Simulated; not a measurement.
A thermal frame of KMgF3 (cubic perovskite), cell K8Mg8F24, with the crystal as the starting point [in the run: it stayed crystalline]. Computed with PBE (plane waves, PAW).

```json
{
 "plane_wave_cutoff": "420 eV",
 "k-points": "Γ only",
 "spin": "not polarised; no spin-orbit coupling"
}
```

A check of the k-sampling: on the last frame of the same run a denser mesh moved the PBE forces by 0.002 eV/Å rms, the static pressure by -0.02 GPa and the free energy by -2 meV/atom.

```xyz
40
Lattice="8.4751 0.0000 0.0000 0.0000 8.4751 0.0000 0.0000 0.0000 8.4751" Properties=species:S:1:pos:R:3:forces:R:3 pbc="T T T"
F     1.7951   -0.2534    1.7458  -0.199   0.445   0.271
F    -0.3589    2.0026    1.8498   0.588  -0.372  -0.151
F     2.1167    2.0197   -0.2913  -0.317   0.265   0.873
Mg    1.8728    1.9583    1.8862  -0.590  -0.326  -0.166
K    -0.8342   -0.7685   -0.3841   0.830  -0.020  -0.018
F     2.2889   -0.3387    6.6542  -0.290  -1.070  -0.640
F    -0.0165    1.0503    6.3294  -0.663   0.952   0.048
F     1.7539    1.6545    4.0764   0.479  -0.046  -0.461
Mg    1.8225    1.4624    6.2254   0.919   0.166  -0.117
K    -0.1721   -0.0096    3.4370  -0.176  -0.766   1.202
F     1.5356    3.8980    2.1811   0.635   0.352  -0.586
F    -0.6384    6.1166    2.1919   0.325  -0.345  -0.350
F     1.1559    6.0015   -0.3355   0.816  -0.298   1.089
Mg    1.5128    6.2315    1.8586  -0.412  -0.485  -0.428
K    -0.2915    3.5672   -0.9139   0.104   0.609   0.311
F     1.5966    4.0578    5.8476   0.528  -0.287   0.209
F    -0.4937    5.9373    5.9590  -0.953  -0.330  -0.120
F     1.5686    6.3026    4.1373   0.586   0.334  -1.528
Mg    2.0651    6.0974    5.9709  -2.192   0.059   1.110
K    -0.8635    3.8995    3.9145   0.850   0.270   0.257
F     5.9928   -0.5377    1.7187  -0.023   0.549   0.512
F     4.1855    1.8921    1.9649  -1.658  -0.778   0.234
F     5.9197    1.9622   -0.1543   0.468  -0.290  -0.052
Mg    6.2366    1.7253    2.0249  -1.222   0.129  -0.441
K     3.9645   -0.0787    0.2541  -0.179   0.122  -1.246
F     6.0771   -0.4894    6.2758  -0.695   0.172  -0.179
F     4.0744    1.4215    6.1383  -2.003   0.393  -0.324
F     6.2824    1.3822    4.1522  -0.042   0.306  -0.863
Mg    5.8251    1.6581    6.3725   1.422  -0.456  -0.963
K     4.0894    0.0508    3.8593  -0.123  -0.561   0.542
F     5.7198    3.6210    2.1484   0.659   1.972  -0.213
F     3.7172    6.2646    1.4080  -0.070  -1.087   1.201
F     5.9518    5.7264   -0.3344  -0.156  -0.412   0.518
Mg    5.7639    5.8226    1.8802   0.793   0.645  -0.058
K     3.8202    4.0754    0.0869  -0.001  -0.343  -0.849
F     5.8252    3.5842    5.7049   0.410   0.074   1.000
F     3.8785    5.9131    6.0303   0.904  -0.320   0.490
F     5.4660    5.7419    4.1214   0.490   0.454  -1.879
Mg    5.9446    5.8864    5.9783   0.060   0.468   0.696
K     3.5718    4.0355    3.6970   0.097  -0.143   1.069
```

### Question
At which temperature was this frame sampled?
(A) 2210 K
(B) 760 K
(C) 3760 K
(D) 1300 K

### Answer
D, 1300 K. The rms force component is 0.70 eV/Å.
